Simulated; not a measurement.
Band gap (eV) along a series of related solids, from PBE (plane waves, PAW); PBEsol+SOC (PAW); HSE06+SOC (plane waves, PAW).

| solid | PBE | PBEsol+SOC | HSE06+SOC |
|---|---|---|---|
| InSBr (model structure, from the BiTeI type, P3m1, No. 156) | 2.08 | 1.93 | 3.07 |
| InSeBr (model structure, from the BiTeI type, P3m1, No. 156) | 1.59 | 1.36 | 2.28 |
| InTeBr (model structure, from the BiTeI type, P3m1, No. 156) | ___ | ___ | ___ |

Problem. Complete the blanks.

Solution. 
- InTeBr (model structure, from the BiTeI type, P3m1, No. 156), PBE: 0.73
- InTeBr (model structure, from the BiTeI type, P3m1, No. 156), PBEsol+SOC: 0.36
- InTeBr (model structure, from the BiTeI type, P3m1, No. 156), HSE06+SOC: 1.02

Spin–orbit coupling is included only where a level's name says +SOC; with heavier elements it mostly lowers gaps and can invert bands. Cells: PBE at the PBE-D3(BJ) cell; PBEsol+SOC at the PBE-D3(BJ) cell; HSE06+SOC at the PBE-D3(BJ) cell. The program's density-functional and Hartree–Fock values are scalar-relativistic unless marked +SOC, with PAW data made under PBE.

A model structure was made by putting elements into a prototype or built by hand; it is no filed structure, need not be a known phase, and can be a saddle point held by its symmetry.
